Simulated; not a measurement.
**Short convergence ladders for Be₂B (Fm-3m, 3 atoms in the cell)**

```xyz
3
Lattice="0.0000 2.2937 2.2937 2.2937 0.0000 2.2937 2.2937 2.2937 0.0000" Properties=species:S:1:pos:R:3 pbc="T T T"
Be     3.4406     3.4406     3.4406
Be     1.1469     1.1469     1.1469
B      0.0000     0.0000     0.0000
```

Base method: LDA (PW92), default PAW files made with PBE (plane waves).

Base settings: basis.ecutwfc = 420 eV; kpoints.mp_grid.grid = 12 12 12; hamiltonian.xc = lda; hamiltonian.pseudopotentials = {kind: paw} (the program's default PAW files); scf.occupations.method = fermi_dirac; scf.occupations.width = 0.1 eV.

Core times come from one kind of shared machine, to one figure; runs under 30 s give none.

**Zone-centre phonons against the cutoff**

In this ladder: phonons.method = dfpt.

The mesh stays at the base's, so the ladder's end is converged at best in this setting alone.

Frequencies are those of the unrelaxed cell. It is a metal, so there is no LO-TO splitting to add.

Only quantities that move along the ladder and can be compared are tabulated.

| basis.ecutwfc | highest zone-centre frequency (cm⁻¹) | lowest optical frequency (cm⁻¹) |
|---|---|---|
| 210 eV | 698.5 | 464.5 |
| 250 eV | 662.5 | 454.7 |
| 295 eV | 665.8 | 461.2 |
| 355 eV | 672.7 | 462.3 |
| 420 eV | 672.4 | 461.7 |
| 505 eV | 672.3 | 461.6 |
| 630 eV | 672.4 | 461.5 |

Coarsest basis.ecutwfc that holds the lowest optical frequency within 5 cm⁻¹ of the last step, with all finer ones: 295 eV; the step before is off by 6.8 cm⁻¹.

Coarsest basis.ecutwfc that holds the highest zone-centre frequency within 5 cm⁻¹ of the last step, with all finer ones: 355 eV; the step before is off by 6.5 cm⁻¹.

**The force threshold of a relaxation**

On the same Fm-3m cell with one atom moved by 0.15 angstrom, which lowers the symmetry to I4mm.

In this ladder: relax = atoms.

The mesh stays at the base's, so the ladder's end is converged at best in this setting alone.

Only quantities that move along the ladder and can be compared are tabulated.

| relax.f_tol | largest force left (eV/Å) | relaxation steps |
|---|---|---|
| 0.2 eV/Å | 0.0188 | 4 |
| 0.1 eV/Å | 0.0188 | 4 |
| 0.05 eV/Å | 0.0188 | 4 |
| 0.03 eV/Å | 0.0188 | 4 |
| 0.02 eV/Å | 0.0188 | 4 |
| 0.01 eV/Å | 0.0001 | 5 |
| 0.005 eV/Å | 0.0001 | 5 |
| 0.002 eV/Å | 0.0001 | 6 |
| 0.001 eV/Å | 0.0001 | 6 |

Coarsest relax.f_tol that holds the largest force left within 0.005 eV/Å of the last step, with all finer ones: 0.01 eV/Å; the step before is off by 0.019 eV/Å.

**The q mesh of the phonons**

In this ladder: phonons.method = dfpt.

Only quantities that move along the ladder and can be compared are tabulated.

Thermal sums run over frequencies interpolated from this q mesh.

| phonons.qmesh | zero-point energy (meV/atom) | vibrational free energy at 300 K (meV/atom) | core time / last (rough) |
|---|---|---|---|
| 1 1 1 | 85.09 | 73.88 | – |
| 2 2 2 | 92.62 | 82.82 | – |
| 3 3 3 | 92.80 | 83.47 | 0.1 |
| 4 4 4 | 92.48 | 83.02 | 0.3 |
| 6 6 6 | 92.33 | 82.79 | 1 |

Coarsest phonons.qmesh that holds the vibrational free energy at 300 K within 2 meV/atom of the last step, with all finer ones: 2 2 2; the step before is off by 8.9 meV/atom.

Coarsest phonons.qmesh that holds the zero-point energy within 1 meV/atom of the last step, with all finer ones: 2 2 2; the step before is off by 7.2 meV/atom.

On the base run: the starting cell comes from a database of computed structures (which also holds hypothetical and non-ambient phases and stackings), without a prior relaxation at this level. Its lattice was rescaled by up to half a per cent. In the base run, with a pressure of about -8 GPa the cell is away from its equilibrium volume at this level.

Keys are those of the program.
